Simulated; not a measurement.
Starting geometry of a relaxation of a model of amorphous Si29O58H2 on silicon (001), as a machine-learned potential (CHGNet) left it. It is a model cell: composition and starting density were chosen by hand.

```
H2O58Si101
1.0
   10.94000     0.00000     0.00000
    0.00000    10.94000     0.00000
    0.00000     0.00000    23.88751
Si O H
101 58 2
Direct
  0.11740   0.39776   0.01938
  0.34605   0.08462   0.99309
  0.14209   0.88377   0.01186
  0.31378   0.58857   0.00592
  0.66673   0.31488   0.99401
  0.93727   0.16978   0.01981
  0.61054   0.90589   0.01540
  0.87934   0.66554   0.00756
  0.01278   0.00171   0.06879
  0.29193   0.19531   0.07709
  0.98829   0.52726   0.06811
  0.25202   0.74650   0.06703
  0.45312   0.04467   0.09048
  0.76875   0.24809   0.07174
  0.45787   0.45720   0.05078
  0.75318   0.77903   0.06862
  0.13085   0.11711   0.12996
  0.36996   0.36223   0.12720
  0.12431   0.63246   0.12671
  0.36885   0.86844   0.12967
  0.63072   0.13287   0.12853
  0.87912   0.38719   0.12571
  0.63765   0.63924   0.12369
  0.88272   0.88740   0.12816
  0.00331   0.25323   0.18318
  0.24853   0.99179   0.18867
  0.00260   0.75519   0.18520
  0.24801   0.49713   0.18261
  0.50351   0.25242   0.18626
  0.75155   0.00443   0.18519
  0.50275   0.74910   0.18316
  0.75378   0.50765   0.18244
  0.12643   0.37351   0.24176
  0.37582   0.12035   0.24313
  0.12554   0.87080   0.24615
  0.37454   0.62217   0.23944
  0.63061   0.37844   0.23914
  0.87932   0.12631   0.24169
  0.62547   0.87535   0.24111
  0.87878   0.62707   0.24058
  0.00128   0.99901   0.30123
  0.24617   0.24139   0.29859
  0.00151   0.49912   0.29852
  0.25200   0.74415   0.30168
  0.49774   0.99394   0.30035
  0.74928   0.24782   0.29672
  0.50179   0.49835   0.29432
  0.75385   0.75157   0.29688
  0.12349   0.11921   0.36063
  0.39087   0.35556   0.34602
  0.12541   0.62059   0.35822
  0.37256   0.86933   0.36094
  0.62647   0.11857   0.35477
  0.86959   0.37630   0.35271
  0.62486   0.62623   0.35026
  0.87965   0.86939   0.35638
  0.98284   0.24872   0.41117
  0.24694   0.99274   0.42122
  0.99948   0.74511   0.41713
  0.22938   0.51543   0.42928
  0.50190   0.24269   0.41100
  0.74381   0.98426   0.40976
  0.50396   0.73977   0.41226
  0.74116   0.49801   0.40793
  0.10069   0.36101   0.47230
  0.38654   0.11685   0.47159
  0.11757   0.86762   0.47913
  0.42501   0.56790   0.45904
  0.57712   0.41337   0.45841
  0.83909   0.13316   0.46031
  0.64742   0.83779   0.46734
  0.85135   0.62579   0.46728
  0.76431   0.44075   0.88931
  0.94689   0.70363   0.75804
  0.20343   0.21897   0.56634
  0.66505   0.60348   0.62209
  0.35957   0.59725   0.81844
  0.37387   0.23506   0.87797
  0.75750   0.13385   0.57758
  0.96143   0.64676   0.88722
  0.19859   0.20793   0.78267
  0.01720   0.01391   0.58468
  0.99318   0.27933   0.85754
  0.36045   0.81940   0.82231
  0.49648   0.94432   0.76915
  0.67351   0.73099   0.73796
  0.56900   0.57413   0.83825
  0.94681   0.20449   0.76873
  0.19194   0.70349   0.58233
  0.92507   0.57665   0.58861
  0.26144   0.39132   0.73515
  0.72461   0.06235   0.82223
  0.52882   0.96835   0.56613
  0.59334   0.32382   0.63397
  0.98441   0.44575   0.69932
  0.13972   0.52026   0.89476
  0.47989   0.73789   0.92757
  0.28413   0.08241   0.71260
  0.73117   0.12159   0.94727
  0.43433   0.56282   0.55508
  0.11732   0.85949   0.67741
  0.42082   0.01881   0.72101
  0.94184   0.46400   0.63375
  0.80482   0.65498   0.61050
  0.01198   0.91321   0.63546
  0.49188   0.03434   0.50622
  0.13665   0.10115   0.59538
  0.32300   0.51706   0.76081
  0.66952   0.45513   0.62438
  0.59339   0.85468   0.73672
  0.13378   0.43974   0.69973
  0.80291   0.14617   0.77771
  0.05259   0.65257   0.59269
  0.63332   0.65260   0.68415
  0.22903   0.35774   0.43359
  0.21618   0.78771   0.63852
  0.96966   0.72038   0.82514
  0.63768   0.44318   0.85106
  0.56338   0.54961   0.07629
  0.18531   0.96830   0.71009
  0.58485   0.65882   0.89497
  0.88066   0.12193   0.95892
  0.47733   0.00940   0.01966
  0.81877   0.76853   0.73836
  0.11557   0.51349   0.47847
  0.75266   0.73353   0.48837
  0.76056   0.19253   0.51489
  0.04039   0.27735   0.99872
  0.18062   0.48337   0.96320
  0.85624   0.33309   0.86980
  0.26707   0.15707   0.84094
  0.83601   0.56787   0.87747
  0.55367   0.64589   0.58076
  0.26376   0.30521   0.61496
  0.92202   0.32256   0.72384
  0.37471   0.64109   0.94875
  0.93955   0.56107   0.73815
  0.41923   0.84147   0.88657
  0.38965   0.15195   0.93652
  0.02547   0.95357   0.52261
  0.70449   0.13688   0.88093
  0.09418   0.39022   0.86720
  0.65112   0.64567   0.79183
  0.09673   0.29685   0.53347
  0.24452   0.98044   0.98101
  0.89635   0.09584   0.59498
  0.30043   0.60241   0.58428
  0.68514   0.99115   0.97116
  0.72844   0.42327   0.95478
  0.30986   0.18006   0.52393
  0.19973   0.77913   0.52382
  0.93865   0.72085   0.94653
  0.89532   0.54257   0.52419
  0.05524   0.76872   0.72271
  0.53767   0.79783   0.98270
  0.58323   0.04563   0.80053
  0.52388   0.35386   0.00702
  0.67202   0.01144   0.58060
  0.71251   0.23109   0.62426
  0.26930   0.55706   0.86290
  0.20915   0.35990   0.63578
```

The numbers are results of PBE, scalar-relativistic without spin-orbit coupling (plane waves to 420 eV, PAW), not measurements. Sampling: the zone centre alone; Fermi-Dirac width 0.05 eV; no spin polarisation. One k-point is coarse where levels lie close to the Fermi energy, as here: forces can move by some tenths of an eV/Å on a denser mesh. The cell may change along c alone.

Cut-offs for bonds: Si-Si 2.60 Å, Si-O 1.98 Å, Si-H 1.70 Å, O-O 1.58 Å, O-H 1.16 Å, H-H 0.90 Å. Two cations that share two anions don't count as bonded, nor two that share one unless they lie closer than Si-Si 2.38 Å.

Question: What does the relaxation do?

Answer: The energy falls by 63 meV/atom in 44 steps, and the largest force component goes from 2.33 to 0.023 eV/Å. The calculation finished and met its thresholds. The volume changes by +1.4 %, to 2899.0 Å³ (the energy change holds a step of up to some meV/atom where a fresh plane-wave basis is taken at the new cell). Stress components of up to 0.6 GPa stay. Mean coordination at one set of cut-offs (metal atoms count anions alone where O, N, F or Cl are present; crystal and film together): Si 3.78 to 3.88, O 2.02 to 2.02, H 1.50 to 1.50. A later run seeded with moments kept them and lay lower, so this end isn't the lowest state found.

Question: How do the atoms move (Å, apart from the cell's own change and a common shift)?

Answer: 
| atom | dx | dy | dz |
|---|---|---|---|
| Si94 | 0.09 | 0.44 | -1.61 |
| Si98 | -0.36 | -0.89 | 1.33 |
| Si100 | 0.24 | 1.59 | -0.22 |
| Si8 | 0.78 | 0.99 | -0.09 |
| Si1 | -0.61 | -0.23 | 1.04 |
| Si93 | 0.21 | -0.62 | -0.93 |
| O159 | -0.59 | 0.00 | -0.89 |
| O147 | 0.34 | 0.73 | -0.06 |
| O131 | 0.37 | 0.66 | 0.20 |
| O142 | 0.10 | -0.02 | 0.71 |
| O143 | -0.58 | -0.23 | -0.26 |
| O129 | 0.13 | 0.54 | 0.29 |
| O108 | -0.53 | -0.05 | 0.33 |
| Si88 | -0.31 | -0.17 | -0.49 |
| O109 | 0.21 | 0.09 | -0.56 |
| O127 | 0.06 | -0.45 | -0.35 |
| Si78 | 0.38 | 0.06 | 0.41 |
| Si11 | -0.23 | 0.47 | -0.18 |
| O102 | -0.34 | -0.15 | 0.38 |
| Si79 | -0.32 | -0.25 | -0.33 |
| O151 | -0.09 | 0.50 | 0.12 |
| O152 | 0.07 | 0.41 | -0.31 |
| Si81 | -0.13 | -0.03 | 0.49 |
| Si60 | 0.38 | -0.26 | -0.19 |
| O124 | -0.19 | -0.28 | 0.36 |
| O158 | -0.35 | -0.23 | -0.25 |
| Si96 | -0.09 | 0.09 | 0.46 |
| O128 | -0.26 | -0.07 | 0.39 |
| Si83 | 0.23 | -0.08 | 0.39 |
| O106 | -0.26 | -0.22 | -0.29 |
| O120 | -0.39 | 0.03 | 0.22 |
| O133 | 0.31 | 0.32 | 0.00 |
| Si3 | -0.15 | -0.01 | 0.41 |
| O146 | -0.39 | -0.10 | -0.06 |
| Si70 | 0.14 | -0.24 | -0.28 |
| O114 | 0.25 | -0.27 | -0.09 |
| H160 | -0.24 | 0.15 | 0.26 |
| O115 | 0.20 | -0.24 | 0.21 |
| Si89 | 0.07 | 0.36 | 0.03 |
| O138 | -0.34 | -0.05 | 0.09 |
| Si9 | -0.03 | 0.09 | 0.33 |
| O140 | -0.27 | 0.17 | -0.12 |
| O135 | -0.19 | -0.04 | -0.28 |
| O110 | -0.12 | -0.20 | -0.25 |
| O125 | 0.16 | -0.05 | -0.29 |
| O148 | -0.25 | 0.08 | -0.19 |
| O145 | -0.24 | -0.10 | 0.20 |
| O139 | -0.24 | -0.13 | 0.17 |
| O112 | -0.24 | 0.15 | -0.15 |
| O107 | -0.29 | 0.09 | -0.05 |
| Si62 | 0.07 | -0.15 | -0.27 |
| O113 | 0.25 | 0.00 | -0.18 |
| Si50 | -0.04 | 0.25 | 0.19 |
| Si76 | 0.26 | 0.06 | -0.15 |
| Si71 | 0.16 | -0.11 | -0.23 |
| O154 | -0.28 | -0.02 | -0.11 |
| Si91 | -0.18 | -0.16 | 0.18 |
| O111 | -0.03 | -0.29 | 0.01 |
| Si2 | -0.21 | -0.08 | 0.18 |
| Si6 | -0.22 | -0.13 | 0.13 |
| O117 | 0.19 | -0.21 | -0.06 |
| O130 | 0.24 | 0.08 | -0.14 |
| O121 | -0.07 | 0.20 | -0.19 |
| O116 | -0.12 | 0.24 | 0.10 |
| O156 | 0.08 | -0.27 | -0.02 |
| O104 | 0.24 | 0.10 | -0.10 |
| Si82 | -0.26 | 0.08 | -0.04 |
| Si101 | -0.26 | 0.09 | 0.02 |
| Si86 | -0.13 | -0.21 | -0.07 |
| Si17 | 0.04 | 0.02 | 0.25 |
| Si68 | 0.16 | 0.14 | 0.14 |
| Si22 | 0.16 | -0.17 | 0.07 |
| Si69 | 0.10 | 0.00 | 0.23 |
| O149 | 0.18 | -0.17 | -0.02 |
| Si90 | 0.21 | 0.07 | -0.09 |
| Si67 | -0.15 | 0.18 | 0.01 |
| Si92 | 0.16 | -0.15 | -0.08 |
| Si56 | 0.16 | -0.14 | -0.10 |
| Si63 | 0.09 | -0.08 | -0.20 |
| O150 | -0.11 | -0.20 | 0.06 |
| O132 | 0.05 | 0.03 | 0.22 |
| Si16 | 0.09 | 0.13 | -0.16 |
| H161 | 0.11 | -0.19 | 0.07 |
| Si23 | 0.16 | 0.01 | -0.16 |
| O103 | 0.18 | 0.06 | -0.12 |
| Si51 | 0.21 | -0.02 | 0.05 |
| Si25 | 0.00 | -0.06 | 0.20 |
| Si85 | 0.06 | -0.20 | -0.02 |
| Si13 | 0.02 | -0.05 | 0.20 |
| O134 | 0.07 | -0.18 | 0.04 |
| Si10 | 0.02 | -0.09 | 0.18 |
| O105 | -0.17 | 0.06 | -0.07 |
| Si32 | 0.15 | -0.03 | -0.12 |
| O123 | -0.12 | -0.03 | 0.14 |
| Si77 | -0.18 | 0.00 | 0.05 |
| O136 | 0.16 | -0.09 | 0.01 |
| O126 | 0.14 | -0.02 | -0.11 |
| Si55 | 0.12 | -0.09 | -0.10 |
| Si20 | 0.09 | -0.09 | 0.13 |
| Si7 | -0.09 | 0.10 | -0.12 |
| Si99 | -0.11 | 0.08 | -0.12 |
| Si31 | 0.15 | -0.09 | 0.00 |
| O119 | 0.07 | 0.11 | -0.11 |
| O144 | 0.08 | 0.15 | 0.05 |
| Si66 | -0.17 | -0.02 | -0.04 |
| Si42 | 0.13 | 0.09 | 0.05 |
| Si74 | -0.08 | -0.15 | -0.01 |
| O153 | 0.14 | 0.04 | -0.07 |
| Si48 | 0.12 | -0.09 | -0.07 |
| O118 | 0.11 | 0.09 | 0.08 |
| O122 | -0.14 | -0.01 | 0.08 |
| Si61 | -0.05 | 0.08 | 0.12 |
| Si26 | 0.10 | -0.05 | 0.11 |
| O137 | 0.05 | -0.14 | -0.03 |
| Si12 | 0.03 | -0.05 | 0.14 |
| Si95 | -0.02 | -0.08 | -0.13 |
| O157 | 0.03 | 0.14 | -0.06 |
| Si72 | 0.13 | -0.04 | -0.07 |
| Si14 | -0.10 | 0.04 | 0.10 |
| Si58 | -0.09 | 0.02 | -0.12 |
| Si59 | 0.13 | -0.07 | 0.00 |
| Si65 | 0.14 | 0.00 | 0.01 |
| Si36 | 0.09 | -0.09 | -0.07 |
| Si73 | 0.13 | -0.04 | 0.00 |
| Si44 | 0.09 | -0.06 | -0.08 |
| Si38 | 0.01 | -0.09 | 0.10 |
| Si40 | 0.11 | -0.06 | -0.04 |
| Si37 | 0.12 | 0.00 | -0.05 |
| Si87 | -0.11 | -0.05 | 0.05 |
| Si43 | 0.10 | 0.04 | 0.08 |
| O141 | 0.05 | 0.01 | -0.12 |
| Si84 | -0.10 | 0.08 | 0.00 |
| Si24 | -0.04 | -0.05 | 0.10 |
| Si47 | 0.09 | -0.07 | -0.04 |
| Si21 | 0.05 | -0.07 | 0.09 |
| Si53 | 0.00 | 0.10 | 0.07 |
| Si49 | 0.05 | 0.06 | -0.09 |
| Si30 | 0.01 | -0.05 | 0.11 |
| Si18 | 0.10 | -0.04 | 0.01 |
| Si57 | 0.10 | -0.01 | -0.01 |
| Si39 | 0.04 | -0.05 | 0.08 |
| Si29 | 0.08 | -0.02 | 0.05 |
| Si28 | -0.01 | -0.07 | -0.07 |
| Si34 | 0.08 | 0.02 | 0.04 |
| O155 | -0.02 | 0.04 | -0.08 |
| Si97 | -0.06 | 0.04 | -0.05 |
| Si15 | 0.08 | 0.03 | 0.02 |
| Si80 | 0.02 | 0.08 | -0.03 |
| Si41 | 0.08 | -0.04 | -0.01 |
| Si33 | 0.05 | 0.00 | 0.07 |
| Si19 | -0.05 | -0.07 | -0.01 |
| Si64 | 0.04 | -0.06 | 0.03 |
| Si45 | 0.05 | 0.02 | 0.06 |
| Si5 | -0.01 | -0.06 | -0.04 |
| Si75 | -0.06 | -0.02 | 0.04 |
| Si35 | 0.06 | -0.03 | 0.02 |
| Si27 | 0.06 | -0.02 | 0.01 |
| Si52 | 0.02 | -0.02 | -0.05 |
| Si4 | 0.06 | 0.01 | 0.01 |
| Si54 | 0.05 | -0.02 | 0.01 |
| Si46 | 0.04 | 0.00 | 0.02 |
